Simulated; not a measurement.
F on the 1x1 (001) surface of tetragonal WSi2 (cut with top plane Si), one in a 2x2 cell, energies for each (41.7 Å²). Energies are against ½ F2(g), without zero-point or thermal terms; each row is named by its start. Symmetry kept F from moving sideways off that site as it relaxed, so the weaker sites need not be local minima.

Method: PBE (plane waves to 420 eV, PAW).

Question: Which site binds most strongly?
A. top Si
B. over W at depth 1.3 Å
C. bridge Si-Si (span 3.2 Å)

Answer: A, top Si. Adsorption energies: top Si -4.35 eV; bridge Si-Si (span 3.2 Å) -2.93 eV; over W at depth 1.3 Å -2.90 eV.
